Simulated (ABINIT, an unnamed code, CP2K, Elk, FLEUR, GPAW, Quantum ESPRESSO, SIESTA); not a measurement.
# One structure in several programs: a sheet of MgI2 (3 atoms in the cell)

Self-consistent single point.

```xyz
3
Lattice="4.2008 0.0000 0.0000 -2.1004 3.6380 0.0000 0.0000 0.0000 17.3351" Properties=species:S:1:pos:R:3 pbc="T T T"
Mg     0.0000     0.0000     8.6676
I      0.0000     2.4253    10.3351
I      2.1004     1.2127     7.0000
```

All programs got the same cell, k-point mesh and kind of occupations (in the unnamed code's words: kpoints.mp_grid.grid = 9 9 1; scf.occupations.method = gaussian; scf.occupations.width = 0.136 eV); potentials, basis and cutoffs are each program's usual ones.

```json
[
 {"code": "FLEUR", "model": "PBE, all-electron FLAPW (FLEUR, film geometry), scalar-relativistic valence", "largest force (eV/Å)": "–", "gap on the mesh (eV)": "3.717", "k-points": "12", "cutoff": "Kmax 4.5 1/bohr"},
 {"code": "CP2K", "model": "PBE, GPW, DZVP-MOLOPT-SR-GTH basis, GTH-PBE potentials (GTH_POTENTIALS)", "largest force (eV/Å)": "0.202", "gap on the mesh (eV)": "3.749", "k-points": "41", "cutoff": "grid 1000 Ry"},
 {"code": "SIESTA", "model": "GGA PBE, numerical atomic orbitals DZP, PseudoDojo PBE standard norm-conserving potentials (rewritten from UPF to PSML)", "largest force (eV/Å)": "0.065", "gap on the mesh (eV)": "3.944", "k-points": "41", "cutoff": "grid 400 Ry"},
 {"code": "Quantum ESPRESSO", "model": "PBE, PseudoDojo standard norm-conserving (PBE) pseudopotentials", "largest force (eV/Å)": "0.043", "gap on the mesh (eV)": "3.711", "k-points": "12", "cutoff": "85 Ry"},
 {"code": "Elk", "model": "PBE, all-electron FP-LAPW, Elk's shipped species files, default APW+lo basis", "largest force (eV/Å)": "–", "gap on the mesh (eV)": "3.599", "k-points": "12", "cutoff": "default"},
 {"code": "unnamed code", "model": "PBE, default PAW files", "largest force (eV/Å)": "0.036", "gap on the mesh (eV)": "3.719", "k-points": "12", "cutoff": "default"},
 {"code": "ABINIT", "model": "PBE, norm-conserving pseudopotentials (PseudoDojo nc-sr-05 PBE standard)", "largest force (eV/Å)": "0.043", "gap on the mesh (eV)": "3.711", "k-points": "12", "cutoff": "84 Ry"},
 {"code": "GPAW", "model": "PBE, GPAW PAW datasets PBE (gpaw-data 1.0.1)", "largest force (eV/Å)": "0.037", "gap on the mesh (eV)": "–", "k-points": "12", "cutoff": "850 eV"}
]
```

A dash marks a value that a program does not give, or that is left out as unsure.

No gap is tabulated for GPAW: it is not read from that output, or partly filled or unconverged empty levels leave it unsure.

Gaps are read on the mesh.

The spread over the programs that give each value: gap on the mesh within 0.345 eV.

The starting cell was generated: these elements placed on a structure prototype, without a prior relaxation; it need not be a known phase or ordering of this composition. Its lattice was rescaled in the plane by a random factor within 2.5 % of one. On the unnamed code's run: Spin-orbit coupling is off.

Question: Why do the programs differ, and what cannot be compared?

Answer: Differences of this kind can come from the potentials, where these differ, and from what each basis and cutoff leave unconverged. The valence holds different numbers of electrons (FLEUR 56, CP2K 24, SIESTA 24, Quantum ESPRESSO 24, the unnamed code 44, ABINIT 24, GPAW 24). The zero of total energies and Fermi levels follows the potentials and each program's conventions, so they are not compared here. CP2K and SIESTA use small atom-centred bases, whose incompleteness enters pressures, forces and empty levels differently from a plane-wave cutoff. FLEUR and Elk treat all electrons, but the usual bases taken here (sphere radii, linearisation, local orbitals, empty states) were not tested for convergence, so the values are no reference for the others. The programs reduce the same mesh by symmetry to different extents, which changes the work and not the result. In the gap, SIESTA (by 0.234) lies more than 0.12 eV from the median of the plane-wave programs. In the force vectors, CP2K (by 0.162) lies more than 0.08 eV/Å from the median of the plane-wave programs.

Keys are those of the unnamed code.
